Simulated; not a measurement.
Functionals compared on the (111) (indexed on the two-atom tetragonal cell) surface of TiAl in its 1x1 cell (cut with top plane Al, bottom plane Ti), outermost plane spacing 0.90 Å in the ideal cut, in the program (plane waves, PAW). The structure was relaxed with PBE; the other rows are single points on it, each with its references at the same level. Cutoff 420 eV (500 eV for r2SCAN). The surface energy is the mean of two unlike faces.

Slab: 12 atoms, Al6Ti6, 9.9 Å thick at the start (thin: gaps and levels are the slab's own); k 10x8x1, smearing 0.1 eV, dipole-corrected; all atoms relaxed; held to the part of the start's symmetry that mesh and held atoms allow; no spin, no spin-orbit, no U. These notes are the PBE run's.

| functional | surface energy (J/m²) | work function of the top face (eV) | rough cost of the single point |
|---|---|---|---|
| PBE | 2.07 | 4.39 | – |
| LDA | 2.34 | 4.56 | very roughly 100 core-seconds |
| PBEsol | 2.27 | 4.44 | around 90 core-seconds (rough) |
| RPBE | ? | ? | about 100 core-seconds (a rough figure) |
| r2SCAN | 2.25 | 4.49 | roughly 3 core-minutes |

**Question.** What belongs in the gaps?

**Answer.** 
- RPBE, surface energy (J/m²): 1.93
- RPBE, work function of the top face (eV): 4.32

The program is a quantum-chemistry and plane-wave code.
